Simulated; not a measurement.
Electronic density of states of amorphous carbon (C138), density 2.24 g/cm³, on a 2×2×2 Γ-centred mesh with a Gaussian width of 0.1 eV; energies count from the Fermi level. Cell and mesh are small, so fine structure isn't converged. These are PBE, scalar-relativistic without spin-orbit coupling (plane waves to 420 eV, PAW) values and carry that method's errors. Sampling: a 2×2×2 Γ-centred mesh; Fermi-Dirac width 0.01 eV; collinear spin, started from moments on atoms (at the end a net moment of 0.6 μB, with unpaired spins of both signs, a broken-symmetry state; no other order was tried). In the spin-polarised cell the level spacing at the Fermi energy can part levels of unlike spin. The levels at the Fermi energy are partly filled. A closed spacing in one fast-quenched cell at PBE doesn't show the material to be a metal.

The cell was melted and quenched by ab initio molecular dynamics and then relaxed. The hot cell started wider than the set density and was brought back towards it in steps. It is a model cell: composition and starting density were chosen by hand, and all elements were melted together. No dispersion term was used. Its density started from a set value of 2.24 and ended at 2.24 g/cm³. The quench (nominally 770 K/ps over its main leg) was far faster than any real one, so the model tends to hold more defects than a real film. A cell of this size samples the disorder only roughly. The volume was held where the preparation left it and the shape relaxed, at a PBE pressure of -4.7 GPa (tension). Stress components on the final sampling reach 4.8 GPa. On a 2×2×2 Γ-centred mesh force components of up to 0.16 eV/Å stay, since the relaxation ran on one k-point at (1/4, 1/4, 1/4).

```csv
E - EF (eV),states/(eV atom)
-12.00,0.13
-11.90,0.15
-11.80,0.18
-11.70,0.18
-11.60,0.15
-11.50,0.15
-11.40,0.17
-11.30,0.18
-11.20,0.18
-11.10,0.17
-11.00,0.15
-10.90,0.15
-10.80,0.16
-10.70,0.17
-10.60,0.18
-10.50,0.19
-10.40,0.19
-10.30,0.19
-10.20,0.21
-10.10,0.20
-10.00,0.20
-9.90,0.20
-9.80,0.18
-9.70,0.19
-9.60,0.21
-9.50,0.20
-9.40,0.19
-9.30,0.20
-9.20,0.21
-9.10,0.21
-9.00,0.24
-8.90,0.25
-8.80,0.20
-8.70,0.19
-8.60,0.20
-8.50,0.22
-8.40,0.23
-8.30,0.28
-8.20,0.30
-8.10,0.28
-8.00,0.28
-7.90,0.28
-7.80,0.30
-7.70,0.31
-7.60,0.31
-7.50,0.30
-7.40,0.29
-7.30,0.27
-7.20,0.25
-7.10,0.29
-7.00,0.31
-6.90,0.34
-6.80,0.34
-6.70,0.33
-6.60,0.33
-6.50,0.34
-6.40,0.33
-6.30,0.32
-6.20,0.34
-6.10,0.34
-6.00,0.34
-5.90,0.31
-5.80,0.31
-5.70,0.33
-5.60,0.33
-5.50,0.34
-5.40,0.35
-5.30,0.35
-5.20,0.35
-5.10,0.35
-5.00,0.35
-4.90,0.33
-4.80,0.33
-4.70,0.32
-4.60,0.32
-4.50,0.32
-4.40,0.32
-4.30,0.31
-4.20,0.29
-4.10,0.31
-4.00,0.33
-3.90,0.30
-3.80,0.29
-3.70,0.29
-3.60,0.29
-3.50,0.27
-3.40,0.27
-3.30,0.25
-3.20,0.22
-3.10,0.23
-3.00,0.26
-2.90,0.26
-2.80,0.20
-2.70,0.17
-2.60,0.20
-2.50,0.18
-2.40,0.18
-2.30,0.18
-2.20,0.18
-2.10,0.21
-2.00,0.21
-1.90,0.20
-1.80,0.20
-1.70,0.20
-1.60,0.17
-1.50,0.15
-1.40,0.16
-1.30,0.17
-1.20,0.17
-1.10,0.18
-1.00,0.16
-0.90,0.16
-0.80,0.16
-0.70,0.15
-0.60,0.13
-0.50,0.14
-0.40,0.15
-0.30,0.15
-0.20,0.14
-0.10,0.10
0.00,0.10
0.10,0.11
0.20,0.11
0.30,0.10
0.40,0.08
0.50,0.08
0.60,0.11
0.70,0.12
0.80,0.12
0.90,0.14
1.00,0.12
1.10,0.12
1.20,0.13
1.30,0.12
1.40,0.11
1.50,0.08
1.60,0.09
1.70,0.11
1.80,0.12
1.90,0.16
2.00,0.20
2.10,0.18
2.20,0.17
2.30,0.17
2.40,0.20
2.50,0.20
2.60,0.20
2.70,0.19
2.80,0.16
2.90,0.16
3.00,0.17
3.10,0.17
3.20,0.16
3.30,0.17
3.40,0.18
3.50,0.17
3.60,0.16
3.70,0.15
3.80,0.14
3.90,0.13
4.00,0.14
4.10,0.17
```
